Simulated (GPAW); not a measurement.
A self-consistent single point of AlN (R3m, 2 atoms in the cell) with GPAW

Method of the run: PBEsol, GPAW PAW datasets PBEsol (made by gpaw-setup) (plane waves; GPAW).

Input:

```python
from ase import Atoms
from ase.units import GPa
from gpaw import GPAW, PW, FermiDirac

atoms = Atoms(['Al', 'N'],
              cell=[[0.000000, 2.200950, 2.200950],
                    [2.200950, 0.000000, 2.200950],
                    [2.200950, 2.200950, 0.000000]],
              positions=[[0.028868, 0.028868, 0.028868],
                         [1.100475, 1.100475, 1.100475]],
              pbc=True)

calc = GPAW(mode=PW(950),
            xc='PBEsol',
            kpts=(5, 5, 5),
            occupations=FermiDirac(0.05),
            nbands=-8,
            convergence={'density': 1e-05, 'energy': 1e-05, 'bands': -6},
            symmetry={'symmorphic': False, 'tolerance': 0.0005},
            maxiter=120)

atoms.calc = calc

energy = atoms.get_potential_energy()
print('Energy (eV):', round(energy, 6))
forces = atoms.get_forces()
print('Forces (eV/Ang):')
print(forces.round(5))
stress = atoms.get_stress()
print('Stress (GPa, Voigt):', (stress / GPa).round(4))
```

Log, with long lists cut:

```
Input parameters:
  convergence: {bands: -6,
                density: 1e-05,
                energy: 1e-05}
  kpts: [5 5 5]
  maxiter: 120
  mode: {ecut: 950.0,
         name: pw}
  nbands: -8
  occupations: {fixmagmom: False,
                name: fermi-dirac,
                width: 0.05}
  symmetry: {symmorphic: False,
             tolerance: 0.0005}
  xc: PBEsol

species:
  Al:
    name: Aluminium
    Z: 13.0
    valence: 3
    core: 10
    charge: 0.0
    file: Al.PBEsol.gz

    # Using partial waves for Al as LCAO basis

  N:
    name: Nitrogen
    Z: 7.0
    valence: 5
    core: 2
    charge: 0.0
    file: N.PBEsol.gz

    # Using partial waves for N as LCAO basis

Reference energy: -8066.097817  # eV

Spin-paired calculation

Convergence criteria:
 Maximum [total energy] change in last 3 cyles: 1e-05 eV / valence electron
 Maximum integral of absolute [dens]ity change: 1e-05 electrons / valence electron
 Maximum integral of absolute [eigenst]ate change: 4e-08 eV^2 / valence electron
 Maximum number of scf [iter]ations: 120

Symmetries present (total): 6
Symmetries with fractional translations: 0
125 k-points: 5 x 5 x 5 Monkhorst-Pack grid
19 k-points in the irreducible part of the Brillouin zone
       k-points in crystal coordinates                weights
   0:     0.00000000    0.00000000    0.00000000          1/125
   1:     0.20000000    0.00000000   -0.20000000          6/125
   2:     0.20000000    0.00000000    0.00000000          6/125
   [... 7 lines left out ...]
          ...
  18:     0.40000000    0.40000000    0.40000000          2/125

Wave functions: Plane wave expansion
  Cutoff energy: 950.000 eV
  Number of coefficients (min, max): 1411, 1430
  Pulay-stress correction: 0.000000 eV/Ang^3 (de/decut=0.000000)

Occupation numbers: Fermi-Dirac:
  width: 0.0500  # eV

Eigensolver

Densities:
  Coarse grid: 24*24*24 grid
  Fine grid: 48*48*48 grid
  Total Charge: 0.000000

Density mixing:
  Method: separate
  Backend: pulay
  Linear mixing parameter: 0.05
  old densities: 5
  Damping of long wavelength oscillations: 50

Hamiltonian:
  XC and Coulomb potentials evaluated on a 48*48*48 grid
  External potential:
    NoExternalPotential

XC parameters: PBEsol with 2 nearest neighbor stencil

Number of atoms: 2
Number of atomic orbitals: 8
Number of bands in calculation: 12
Number of valence electrons: 8
Bands to converge: 6

Density initialized from atomic densities
  8 bands from LCAO basis set
  4 bands from random numbers

Atomic positions and initial magnetic moments

Positions:
   0 Al     0.028868    0.028868    0.028868    ( 0.0000,  0.0000,  0.0000)
   1 N      1.100475    1.100475    1.100475    ( 0.0000,  0.0000,  0.0000)

Unit cell:
           periodic     x           y           z      points  spacing
  1. axis:    yes    0.000000    2.200950    2.200950    24     0.1059
  2. axis:    yes    2.200950    0.000000    2.200950    24     0.1059
  3. axis:    yes    2.200950    2.200950    0.000000    24     0.1059

  Lengths:   3.112613   3.112613   3.112613
  Angles:   60.000000  60.000000  60.000000

Effective grid spacing dv^(1/3) = 0.1155

     iter     time        total  log10-change:
                         energy   eigst   dens
iter:   1 --:--:--   -17.512412   +0.70
iter:   2 --:--:--   -17.008443   -0.58  -0.57
iter:   3 --:--:--   -15.592815   -1.09  -0.62
iter:   4 --:--:--   -15.564327   -2.11  -1.02
iter:   5 --:--:--   -15.564018   -2.44  -1.21
iter:   6 --:--:--   -15.564228   -3.91  -2.40
iter:   7 --:--:--   -15.564326   -4.04  -2.31
iter:   8 --:--:--   -15.563932   -4.06  -2.52
iter:   9 --:--:--   -15.563887   -5.28  -3.00
iter:  10 --:--:--   -15.563885c  -5.96  -3.44
iter:  11 --:--:--   -15.563883c  -6.77  -3.64
iter:  12 --:--:--   -15.563883c  -8.30c -4.28
iter:  13 --:--:--   -15.563883c  -9.19c -4.37
iter:  14 --:--:--   -15.563883c  -9.12c -4.50
iter:  15 --:--:--   -15.563883c  -9.62c -4.54
iter:  16 --:--:--   -15.563883c  -9.41c -4.66
iter:  17 --:--:--   -15.563883c  -9.31c -4.92
iter:  18 --:--:--   -15.563883c -10.99c -5.12c

Converged after 18 iterations.

Dipole moment: (-1.415579, -1.415579, -1.415579) |e|*Ang

Energy contributions relative to reference atoms: (reference = -8066.097817)

Kinetic:        +16.218576
Potential:      -14.383249
External:        +0.000000
XC:             -17.507779
Entropy (-ST):   -0.000000
Local:           +0.108569
SIC:             +0.000000
--------------------------
Free energy:    -15.563883
Extrapolated:   -15.563883

Showing only first 2 kpts
 Kpt  Band  Eigenvalues  Occupancy
  0     2      5.74833    2.00000
  0     3      5.74833    2.00000
  0     4      9.60386    0.00000
  0     5     17.88814    0.00000

  1     2      3.97346    2.00000
  1     3      5.35089    2.00000
  1     4     13.02706    0.00000
  1     5     15.32069    0.00000

Fermi level: 6.73512

Gap: 3.660 eV
Transition (v -> c):
  (s=0, k=0, n=3, [0.00, 0.00, 0.00]) -> (s=0, k=16, n=4, [0.40, 0.40, 0.00])
Direct/indirect transitions are different
Direct gap: 3.856 eV
Transition at: (s=0, k=0, n=3, [0.00, 0.00, 0.00])
Energy (eV): -15.563883

Forces in eV/Ang:
  0 Al   -0.45532   -0.45532   -0.45532
  1 N     0.45446    0.45446    0.45446

Stress tensor:
     0.009985    -0.013059    -0.013059
    -0.013059     0.009985    -0.013059
    -0.013059    -0.013059     0.009985
Stress (GPa, Voigt): [ 1.5997  1.5997  1.5997 -2.0923 -2.0923 -2.0923]
```

The run converged in 18 iterations. GPAW prints stress with tension positive.

At such cutoffs GPAW's stress carries a finite-basis (Pulay) error, which enters relaxed cells too; its log prints stress with tension positive.

The starting cell has typed, rounded lattice constants, without a prior relaxation at this level. Its lattice was rescaled by up to half a per cent. One atom was moved a little off its site on purpose. Another mesh or the band path of this cell gives a smaller gap, so this value is not converged in the mesh.
